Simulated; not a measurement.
# MoS$_{2}$ in the 3R-MoS2 type structure (space group R3m, No. 160; layered, stacked along the Cartesian z axis)

```xyz
3
Lattice="1.5579 0.8994 5.7859 -1.5579 0.8994 5.7859 0.0000 -1.7989 5.7859" Properties=species:S:1:pos:R:3 pbc="T T T"
Mo     0.0000     0.0000     0.0007
S      0.0000     0.0000    13.1304
S      0.0000     0.0000    10.0118
```

Calculations: PBEsol-D3(BJ) (PAW, no spin-orbit coupling), earlier PAW set. k-mesh 12×12×12 (Γ-centred); smearing 0.05 eV (Fermi–Dirac).

The volume per atom comes out as 16.21 Å³, the density is 5.46 g/cm³ and the band gap is 0.50 eV, indirect, T → Γ–S₀ (56 % along). The hole mass comes out as 1.1 mₑ along k, 0.46 mₑ across and the total energy is -2223.788 eV/atom (σ→0; compares only within this code and set-up).

Masses are band curvatures over ±0.01 Å⁻¹ around the edge. Along k means along the line from Γ to the band edge. No phonon test of stability was made.
